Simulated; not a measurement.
Al2Se3 (space group Cc, No. 9)

```cif
data_Al8Se12
_chemical_formula_sum 'Al8 Se12'
_space_group_name_H-M_alt 'Cc'
_space_group_IT_number 9
_space_group_name_Hall 'C -2yc'
_cell_length_a 11.66910
_cell_length_b 6.70220
_cell_length_c 7.32367
_cell_angle_alpha 90.000
_cell_angle_beta 121.025
_cell_angle_gamma 90.000
loop_
_space_group_symop_operation_xyz
  'x, y, z'
  'x, -y, z+1/2'
  'x+1/2, y+1/2, z'
  'x+1/2, -y+1/2, z+1/2'
loop_
_atom_site_label
_atom_site_type_symbol
_atom_site_symmetry_multiplicity
_atom_site_Wyckoff_symbol
_atom_site_fract_x
_atom_site_fract_y
_atom_site_fract_z
_atom_site_occupancy
Al1 Al 4 a 0.45881 0.09582 0.37214 1
Al2 Al 4 a 0.30009 0.56626 0.38449 1
Se1 Se 4 a 0.00727 0.08414 0.01245 1
Se2 Se 4 a 0.32258 0.08103 0.98513 1
Se3 Se 4 a 0.16134 0.39954 0.49579 1
```
(The calculation used a cell of 10 atoms; values per cell refer to that cell.)

Method: PBEsol (PAW, without spin-orbit coupling). Settings: 6×6×6 k-points, 0.05 eV Fermi–Dirac smearing.

| Item | Result |
|---|---|
| Volume per atom | 24.54 Å³ |
| Density | 3.94 g/cm³ |
| Band gap | 1.84 eV, indirect, Γ–C (40 % along) → Γ |
| Total energy | -3465.147 eV/atom (σ→0; compares only within this code and set-up) |

No phonon test of stability was made.
